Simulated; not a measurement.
Take AlNi in the CsCl type structure (space group Pm-3m, No. 221; a = 2.893 Å; non-magnetic) as the base. Axes: x, y, z lie along the cube axes.

Method: PBE, spin-orbit coupling left out.

For the base:

```
Item                             Value
-----------------------------  -------
Pressure                       0.0 GPa
Shortest interatomic distance  2.505 Å
```

Now apply this change: strain tensor (xx, yy, zz, yz, xz, xy) = (−1.08, −1.20, +1.16, +0.35, −1.30, −0.34) %; the atoms relax in the strained cell.

Question: Estimate the effect on the pressure.

Answer: The pressure (mean of the normal stresses, compression positive) goes from zero to 2.0 GPa.

Question: Predict the new shortest interatomic distance.

Answer: The shortest interatomic distance decreases by 0.031 Å, from 2.505 Å to 2.474 Å.

Question: How does this affect the energy relative to the base?

Answer: The energy rises by 5.2 meV/atom.

Without a gap, meshes like the base's 16×16×16 leave anisotropic stresses uncertain by several tenths of a GPa, and small strain energies with them. No phonon test of stability was made. Starting moments died away, wholly or in part, for the base; another magnetic solution may exist. The final runs are not spin-polarised.
